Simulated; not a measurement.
# ZnCu2SnS4, element substitutions

The reference is ZnCu₂SnS₄ (space group I-4, No. 82; a = 5.414 Å, c = 10.823 Å).

Each row replaces one element on all its sites; cell and atoms are relaxed.

Level of theory: r2SCAN, no spin-orbit coupling, earlier PAW set.

```tsv
case	volume per atom	band gap	c/a ratio
base	19.83 Å³	0.47 eV	1.999
S → Cl	___	___	1.495
Sn → Pd	18.42 Å³	zero	2.014
Zn → Re	20.57 Å³	zero	2.025
```

Task: What belongs in the blanks?

Result: 
- S → Cl, volume per atom: 25.98 Å³
- S → Cl, band gap: 0.61 eV

Stability against distortions was not tested. As relaxed here, ZnCu2SnCl4, ZnCu2PdS4 and Cu2ReSnS4 are hypothetical phases, not in the database extracts checked. No Hubbard U is applied. All final runs are without spin polarisation. An odd electron count without spin: Cu2ReSnS4. ZnCu2SnCl4 changed shape or symmetry markedly on relaxing and may have left the parent's structure type. ZnCu2PdS4 and Cu2ReSnS4 have a high density of states at the Fermi level and may be magnetic at this level.
